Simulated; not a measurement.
## Si (model structure, P-43m, No. 215, 7 atoms in the cell): lattice parameter a by level of theory

No measured value is used here. Cell and atoms were relaxed within the symmetry, and the levels end in two different forms: under LDA and PBEsol the atoms at (x, x, x) settle at x of about 0.19 (a collapsed cell), under the others at 0.23 to 0.24 (an open one). Differences between the two groups are thus not the usual spread of functionals for one structure.

```tsv
level (code)	value (Å)
LDA	4.955
PBE	5.291
PBEsol	?
PBE-D3(BJ)	?
r²SCAN	5.293
r²SCAN+rVV10	5.266
```

Q: Complete the blanks.

A: 
- PBEsol, value (Å): 4.978
- PBE-D3(BJ), value (Å): 5.221

Cutoffs differ between the levels. The program's density-functional and Hartree–Fock values are scalar-relativistic unless marked +SOC, with PAW data made under PBE.

A model structure was made by putting elements into a prototype or built by hand; it is no filed structure, need not be a known phase, and can be a saddle point held by its symmetry.
